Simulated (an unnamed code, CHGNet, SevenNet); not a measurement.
## α-quartz-type GeO₂ (metastable phase): properties by level of theory

Reference values: lattice constant a 4.987 Å (measured, temperature not stated, not corrected to a static lattice; as tabulated in Saito and Ono (2011), arXiv:1008.4998); lattice parameter c 5.652 Å (measured, temperature not stated, no zero-point or thermal correction; as tabulated in Saito and Ono (2011), arXiv:1008.4998).

```
level (code)            lattice parameter a (Å)  lattice parameter c (Å)
----------------------  -----------------------  -----------------------
CHGNet-r²SCAN (CHGNet)                      ___                    5.676
SevenNet-0 (SevenNet)                       ___                      ___
PBE-D4 (unnamed code)                             ___                    5.712
rVV10 (unnamed code)                              ___                    5.748
r²SCAN+rVV10 (unnamed code)                     4.924                      ___
PBE0 (unnamed code)                               ___                    5.698
```

Q: Complete the blanks.

A: 
- CHGNet-r²SCAN (CHGNet), lattice parameter a (Å): 4.945
- SevenNet-0 (SevenNet), lattice parameter a (Å): 5.081
- SevenNet-0 (SevenNet), lattice parameter c (Å): 5.764
- PBE-D4 (unnamed code), lattice parameter a (Å): 4.970
- rVV10 (unnamed code), lattice parameter a (Å): 4.983
- r²SCAN+rVV10 (unnamed code), lattice parameter c (Å): 5.649
- PBE0 (unnamed code), lattice parameter a (Å): 5.060

Differences from the reference values (errors of the level alone only where the reference is corrected to a static lattice):

```json
[
 {"level": "CHGNet-r²SCAN", "lattice constant a (%)": "-0.84", "lattice parameter c (%)": "+0.42"},
 {"level": "SevenNet-0", "lattice constant a (%)": "+1.88", "lattice parameter c (%)": "+1.98"},
 {"level": "PBE-D4", "lattice constant a (%)": "-0.34", "lattice parameter c (%)": "+1.06"},
 {"level": "rVV10", "lattice constant a (%)": "-0.08", "lattice parameter c (%)": "+1.70"},
 {"level": "r²SCAN+rVV10", "lattice constant a (%)": "-1.26", "lattice parameter c (%)": "-0.05"},
 {"level": "PBE0", "lattice constant a (%)": "+1.46", "lattice parameter c (%)": "+0.81"}
]
```

Nearest: lattice constant a, not ranked (reference at room or unstated temperature); lattice parameter c, not ranked (reference at room or unstated temperature).

Machine-learned potentials (CHGNet-r²SCAN, SevenNet-0) are trained on DFT data, which may include these solids.

The unnamed code's density-functional and Hartree–Fock values are scalar-relativistic unless marked +SOC, with PAW data made under PBE.

Differences are worked out from the printed values.

Static lattice: no zero-point or thermal effects.
